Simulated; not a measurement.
A 94-atom cell of O vacancy + O vacancy in polar orthorhombic ZrO2, charge +2, off equilibrium (a step of a relaxation). The numbers are results of PBE, PAW (plane waves to 420 eV), not measurements. 2×2×2 shifted k-points, no spin polarisation. The relaxation began from the geometry relaxed at the charge before, with small random moves.

```
94
Lattice="10.648 0.000 0.000 0.000 10.196 0.000 0.000 0.000 10.256" Properties=species:S:1:pos:R:3 pbc="T T T"
Zr     0.106     1.376     1.224
Zr     2.691     1.335     4.053
Zr     2.891     3.816     1.333
Zr     5.198     3.762     3.926
O      1.217     2.772     0.179
O      1.865     0.291     0.532
O      3.330     4.727     3.168
O      3.881     2.387     0.079
O      4.121     2.363     2.680
O      4.582     4.783     0.600
Zr     0.142     1.328     6.461
Zr     2.545     1.353     9.053
Zr     2.813     3.780     6.512
Zr     5.182     3.738     9.027
O      0.735     0.309     8.204
O      1.279     2.698     5.149
O      1.468     2.707     7.779
O      1.811     0.203     5.517
O      3.410     4.785     8.287
O      3.912     2.415     5.275
O      4.140     2.373     7.796
O      4.615     4.795     5.711
Zr     0.159     6.453     1.322
Zr     2.459     6.457     3.901
Zr     2.806     8.858     1.316
Zr     5.127     8.828     3.892
O      0.732     5.355     3.091
O      1.217     7.818     0.058
O      1.354     7.886     2.667
O      1.939     5.462     0.593
O      3.302     9.857     3.092
O      3.897     7.490     0.052
O      4.076     7.472     2.608
O      4.553     9.910     0.535
Zr     0.178     6.406     6.529
Zr     2.525     6.471     9.045
Zr     2.822     8.821     6.462
Zr     5.173     8.845     9.021
O      0.767     5.404     8.275
O      1.184     7.724     5.229
O      1.471     7.812     7.770
O      1.940     5.418     5.695
O      3.401     9.908     8.190
O      3.847     7.500     5.183
O      4.131     7.493     7.749
O      4.493     9.969     5.600
Zr     5.497     1.354     1.338
Zr     7.838     1.337     3.892
Zr     8.156     3.762     1.350
Zr    10.478     3.736     3.954
O      6.092     0.282     3.127
O      6.539     2.724     0.067
O      6.801     2.710     2.639
O      7.250     0.324     0.587
O      8.681     4.745     3.178
O      9.193     2.389     0.059
O      9.514     2.431     2.581
O      9.896     4.809     0.541
Zr     5.495     1.362     6.482
Zr     7.822     1.359     9.030
Zr     8.136     3.739     6.461
Zr    10.480     3.750     9.022
O      6.075     0.311     8.238
O      6.549     2.728     5.197
O      6.786     2.725     7.758
O      7.226     0.308     5.671
O      8.739     4.773     8.255
O      9.197     2.348     5.181
O      9.442     2.369     7.750
O      9.932     4.750     5.718
Zr     5.489     6.503     1.306
Zr     7.757     6.421     3.866
Zr     8.165     8.844     1.333
Zr    10.364     8.652     4.008
O      6.011     5.453     3.140
O      6.551     7.846     0.055
O      6.761     7.849     2.608
O      7.249     5.440     0.602
O      8.941     9.958     3.079
O      9.206     7.492     0.081
O      9.359     7.410     2.650
O      9.913     9.879     0.533
Zr     5.503     6.457     6.472
Zr     7.843     6.442     9.039
Zr     8.110     8.866     6.500
Zr    10.507     8.837     9.011
O      6.075     5.428     8.297
O      6.492     7.836     5.191
O      6.786     7.818     7.769
O      7.267     5.442     5.712
O      8.709     9.877     8.269
O      9.173     7.488     5.158
O      9.447     7.460     7.765
O      9.865     9.843     5.706
```

Problem. Which atoms (counted from 1) feel the largest forces, and how much energy is released by the end of this relaxation?

Solution. 
```tsv
atom	Fx	Fy	Fz	size (eV/Å)
O92	-0.37	-0.42	0.50	0.76
Zr74	0.44	0.27	-0.19	0.55
O40	-0.15	0.33	-0.13	0.39
```
Relaxation lowers the energy by 0.13 eV.
